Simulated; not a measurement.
# Worked example: self-consistent single point of RbCrSe₂ (R3m, 4 atoms in the cell) in the unnamed code

Computed with PBEsol, default PAW files made with PBE (plane waves; the unnamed code).

This input was run:

Unnamed-code input:
```yaml
crystal:
  lattice:
    - [1.93696700, 1.11830800, 7.78302500]
    - [-1.93696700, 1.11830800, 7.78302500]
    - [0.00000000, -2.23661600, 7.78302500]
  atoms:
    - { symbol: Rb, position_ang: [-0.00000000, -0.00000000, 3.92406889] }
    - { symbol: Cr, position_ang: [-0.00000000, 0.00000000, 23.29646953], spin: 3.0 }
    - { symbol: Se, position_ang: [0.00000000, 0.00000000, 9.07328710] }
    - { symbol: Se, position_ang: [-0.00000000, -0.00000000, 14.18323217] }
basis:
  ecutwfc: 420.0
kpoints:
  mp_grid:
    grid: [6, 6, 6]
hamiltonian:
  xc: pbesol
  pseudopotentials:
    kind: paw
magnetization:
  spin_polarized: true
scf:
  occupations:
    method: fermi_dirac
    width: 0.05
output:
  forces: true
  eigenvalues: true
  stress: true
```

Output (repeated stretches shortened):

```
WARN dft: RAYON_NUM_THREADS=1 ignored (pool sized by the plan → 1); use --threads N
basis.fft_grid_basis auto: the FFT boxes are laid along the combinations [[1, 0, -1], [0, 1, -1], [0, 0, 1]] of the cell's own vectors, 3.874, 3.874 and 8.098 …
Pseudopotentials: kind: paw
Pseudopotential: Rb, paw, valence charge 9
Pseudopotential: Cr, paw, valence charge 14
Pseudopotential: Se, paw, valence charge 16
Crystal: 4 atoms, lattice volume = 101.154 Å³
Basis set: ecut = 420 eV, 1983 PW (Γ), FFT grids on a1−a3, a2−a3, a3, exchange–correlation on 54×54×120 points (8 copies of the dense FFT grid, shifted against one another)
Bands: 35, of which v1, the nominal top of the filled ones, is band 28 counted from 1 (27 counted from 0)
Symmetry: 6 space group operations
Space group: R3m (ITA 160), of the structure as read, at distance tolerance 4.7e-5 Å
Magnetic group: BNS 160.65 (UNI 1295), of the structure as read, at distance tolerance 4.7e-5 Å
k-points: 32 of 216 (time reversal used)
PAW frozen core: Rb, regenerated for the run's functional, and the local potential with it
PAW frozen core: Cr, regenerated for the run's functional, and the local potential with it
PAW frozen core: Se, regenerated for the run's functional, and the local potential with it
Initial density: superposition of atomic densities (chi_scale 0.1, normalization cell, long waves kept (reshape's long-wave potential 0.23 eV rms))
Starting moments: Σ|m| = 3 μB on 1 of 4 sites
Initial wavefunctions: pseudopotential atomic-orbital guess
Eigensolver: davidson
Functional: x = pbesol(κ = 0.804, μ = 0.12345679012345678), c = pbesol(β = 0.046)
SCF iter   1: F=—  HF=-17419.591541 eV  |F-HF|=—  |Δ(HF+E_count)|=         —  Δρ=3.47e-2 (↑3.33e-2 ↓3.47e-2)  dr2=1.50e1  dr2_m=1.29e-1  M=2.878 μB ∫|m|=3.293 μB  β_m=0.30  ethr=3.10e-3  ⟨swp⟩=7.1  Hψ=9602  notcnv=0
Mixer restart at iter 1: flushing history
all-band conjugate gradients solve this SCF's bands
preconditioner: auto → Kerker (q_TF=auto, 2.465 Å⁻¹)
spin=Collinear: Kerker preconditioning applied to the charge; magnetization (m = ρ↑ − ρ↓) channel mixes plain (no charge-response kernel on spin).
SCF iter   2: F=—  HF=-17419.118463 eV  |F-HF|=—  |Δ(HF+E_count)|=   4.73e-1  Δρ=2.58e-2 (↑2.24e-2 ↓2.58e-2)  dr2=8.17e0  dr2_m=1.80e-1  M=2.990 μB ∫|m|=3.434 μB  β_m=0.54  ethr=3.10e-3  ⟨swp⟩=2.8  Hψ=3453  notcnv=0  defer=65
preconditioner: auto → Resta (q_TF=auto, 2.465 Å⁻¹)
spin=Collinear: Resta preconditioning applied to the charge; magnetization (m = ρ↑ − ρ↓) channel mixes plain (no charge-response kernel on spin).
SCF iter   3: F=—  HF=-17417.719561 eV  |F-HF|=—  |Δ(HF+E_count)|=    1.40e0  Δρ=8.08e-3 (↑6.76e-3 ↓8.08e-3)  dr2=7.91e-1  dr2_m=4.23e-3  M=3.000 μB ∫|m|=3.525 μB  β_m=0.57  ethr=3.10e-3  ⟨swp⟩=3.6  Hψ=3983  notcnv=0  defer=66
SCF iter   4: F=—  HF=-17417.535181 eV  |F-HF|=—  |Δ(HF+E_count)|=   1.84e-1  Δρ=5.23e-3 (↑5.23e-3 ↓3.50e-3)  dr2=9.25e-2  dr2_m=2.10e-3  M=3.000 μB ∫|m|=3.625 μB  β_m=0.68  ethr=1.44e-3  ⟨swp⟩=3.0  Hψ=3328  notcnv=0  defer=94
SCF iter   5: F=—  HF=-17417.557708 eV  |F-HF|=—  |Δ(HF+E_count)|=         —  Δρ=2.38e-3 (↑2.38e-3 ↓1.56e-3)  dr2=2.22e-2  dr2_m=4.43e-4  M=3.000 μB ∫|m|=3.636 μB  β_m=0.68  ethr=1.68e-4  ⟨swp⟩=3.5  Hψ=4496  notcnv=0  defer=105
Mixer restart at iter 5: flushing history
SCF iter   6: F=—  HF=-17417.557720 eV  |F-HF|=—  |Δ(HF+E_count)|=   1.24e-5  Δρ=1.29e-3 (↑1.29e-3 ↓7.56e-4)  dr2=3.69e-3  dr2_m=2.40e-4  M=3.000 μB ∫|m|=3.624 μB  β_m=0.71  ethr=4.04e-5  ⟨swp⟩=2.3  Hψ=3989  notcnv=0  defer=105
SCF iter   7: F=—  HF=-17417.557509 eV  |F-HF|=—  |Δ(HF+E_count)|=   2.11e-4  Δρ=7.52e-4 (↑7.52e-4 ↓4.51e-4)  dr2=1.94e-3  dr2_m=4.72e-5  M=3.000 μB ∫|m|=3.634 μB  β_m=0.71  ethr=6.71e-6  ⟨swp⟩=2.0  Hψ=4161  notcnv=0  defer=104
SCF iter   8: F=—  HF=-17417.557422 eV  |F-HF|=—  |Δ(HF+E_count)|=   8.66e-5  Δρ=4.95e-4 (↑4.95e-4 ↓2.05e-4)  dr2=5.95e-4  dr2_m=2.38e-5  M=3.000 μB ∫|m|=3.628 μB  β_m=0.69  ethr=3.53e-6  ⟨swp⟩=2.0  Hψ=3535  notcnv=0  defer=104
SCF iter   9: F=—  HF=-17417.557504 eV  |F-HF|=—  |Δ(HF+E_count)|=   8.18e-5  Δρ=1.42e-4 (↑1.42e-4 ↓8.74e-5)  dr2=7.30e-5  dr2_m=1.05e-6  M=3.000 μB ∫|m|=3.630 μB  β_m=0.79  ethr=1.08e-6  ⟨swp⟩=2.3  Hψ=3051  notcnv=0  defer=104
SCF iter  10: F=—  HF=-17417.557515 eV  |F-HF|=—  |Δ(HF+E_count)|=   1.13e-5  Δρ=7.89e-5 (↑7.89e-5 ↓2.60e-5)  dr2=1.15e-5  dr2_m=8.79e-7  M=3.000 μB ∫|m|=3.631 μB  β_m=0.89  ethr=1.33e-7  ⟨swp⟩=2.0  Hψ=3904  notcnv=0  defer=104
SCF iter  11: F=—  HF=-17417.557520 eV  |F-HF|=—  |Δ(HF+E_count)|=   4.98e-6  Δρ=3.04e-5 (↑3.04e-5 ↓1.17e-5)  dr2=2.12e-6  dr2_m=9.94e-8  M=3.000 μB ∫|m|=3.631 μB  β_m=0.95  ethr=2.09e-8  ⟨swp⟩=2.0  Hψ=2636  notcnv=0  defer=104
SCF iter  12: F=—  HF=-17417.557521 eV  |F-HF|=—  |Δ(HF+E_count)|=   4.87e-7  Δρ=2.65e-6 (↑2.65e-6 ↓2.23e-6)  dr2=3.54e-8  dr2_m=1.77e-10  M=3.000 μB ∫|m|=3.631 μB  β_m=0.89  ethr=3.85e-9  ⟨swp⟩=2.0  Hψ=3140  notcnv=0  defer=104
SCF iter  13: F=-17417.557521 eV  HF=-17417.557521 eV  |F-HF|=1.77e-8  |Δ(HF+E_count)|=   1.84e-8  Δρ=1.86e-6 (↑1.86e-6 ↓1.29e-6)  dr2=1.91e-8  dr2_m=1.12e-10  M=3.000 μB ∫|m|=3.631 μB  ethr=6.44e-11  ⟨swp⟩=7.3  Hψ=10042  notcnv=0
SCF 1 converged in 13 iterations: F = -17417.557521 eV  dr2 = 1.91e-8
SCF converged after 13 iterations
Magnetization: 3.0000 μB (29.0000 up, 26.0000 down)
Absolute magnetization: 3.6171 μB (∫|ρ↑−ρ↓|, with the PAW one-centre terms)
Spin contamination: 0.1159 ħ² per cell (⟨S²⟩ above its minimum at these occupations)
Per-site moments (μB) at R_I (Å): [(-0.003984773904007042, 1.3763978300388056), (2.945678628447355, 1.0734449962178714), (-0.10851935808991617, 1.0761227957473753), (-0.09866865285791561, 1.0734449962178714)]
Free energy (F): -17417.557521 eV
Harris-Foulkes:  -17417.557521 eV  (|F-HF|=1.77e-8)
Internal energy: -17417.557518 eV  (E = F + TS)
E sigma→0 (E₀):  -17417.557520 eV
Entropy (-TS):   -0.000003 eV (-0.001 meV/atom)
Fermi energy:    8.579576 eV
--- Per-component energies (eV) ---
  E_band       = -1091.610969
  E_kinetic    = 770.829357
  E_local      = -8763.033479  (includes V_loc(G=0)·N_el)
  E_nonlocal   = -927.352294
  E_hartree    = 4090.226790
  E_xc         = -473.525539
  E_vxc        = -508.726659  (∫ρ·V_xc dr)
  E_paw        = -7474.371606  (= ΣΔE_a)
  E_vpaw       = 156.213416  (= ΣTr[D̂ρ^β])
  E_aug_tail   = -0.000901  (compensation charges beyond the density's cutoff)
  E_ewald      = -4642.630418
  E_core_change = 2.300571  (= ΣΔE_core)
  E_smearing   = -0.000003  (= −TS)
  E_closure    = 0.000000  (closes the sum)
  Σ components = -17417.557521   (vs F -17417.557521, Δ=0.00e0)
--- Forces (eV/Å), atoms counted from 1 ---
  atom   1  Rb     0.00000000     0.00000000    -0.10359413
  atom   2  Cr     0.00000000    -0.00000000     0.04443596
  atom   3  Se     0.00000000    -0.00000000    -0.35225995
  atom   4  Se     0.00000000     0.00000000     0.41134555
  max |Σ_I F_I| component: 7.26e-5 eV/Å
--- Stress (GPa, compression-positive) ---
       -2.904864       0.000000       0.000000
        0.000000      -2.904864      -0.000000
        0.000000      -0.000000      -3.410139
  P = ⅓ Tr σ = -3.0733 GPa (-30.733 kbar)
  The stress holds the Pulay correction. Without it, at fixed plane waves, as pw.x and ABINIT print it: P = -3.0911 GPa
--- Band table (eV; the first three rows and the last of 64) ---
  k-point 0 ↑: bands = ["-64.2177", "-38.8353", "-38.8353", "-38.8252", "-38.8252", "-38.8196", "-38.7910", "-38.7910", "-38.7832", "-38.7832", "-38.7782", "-35.6853", "-35.6690", "-35.6690", "-19.1311", "-5.0608", "-4.3698", "-2.9475", "-2.9475", [...]
  k-point 1 ↑: bands = ["-64.2176", "-38.8352", "-38.8351", "-38.8253", "-38.8252", "-38.8195", "-38.7910", "-38.7909", "-38.7832", "-38.7832", "-38.7781", "-35.6848", "-35.6713", "-35.6695", "-19.1105", "-4.8883", "-4.2371", "-3.1453", "-2.9949", [...]
  k-point 2 ↑: bands = ["-64.2174", "-38.8351", "-38.8348", "-38.8253", "-38.8253", "-38.8193", "-38.7908", "-38.7906", "-38.7833", "-38.7833", "-38.7779", "-35.6839", "-35.6759", "-35.6705", "-19.0687", "-4.5061", "-3.9869", "-3.4131", "-3.0874", [...]
  k-point 31 ↓: bands = ["-61.1330", "-38.8556", "-38.8556", "-38.8435", "-38.8435", "-38.8368", "-38.8132", "-38.8132", "-38.8030", "-38.8030", "-38.7970", "-32.6342", "-32.6342", "-32.6247", "-19.1341", "-5.2610", "-3.9935", "-2.9962", "-2.9497", [...]
```

The run converged in 13 iterations.

The starting cell comes from a database of computed structures (which also holds hypothetical and non-ambient phases and stackings), without a prior relaxation at this level. Its lattice was rescaled by up to half a per cent. One atom was moved a little off its site on purpose. With one magnetic atom in the cell only a parallel order is possible. With a pressure of about -3 GPa the cell is away from its equilibrium volume at this level. The unnamed code's pressure includes its estimate of the finite-basis (Pulay) stress.
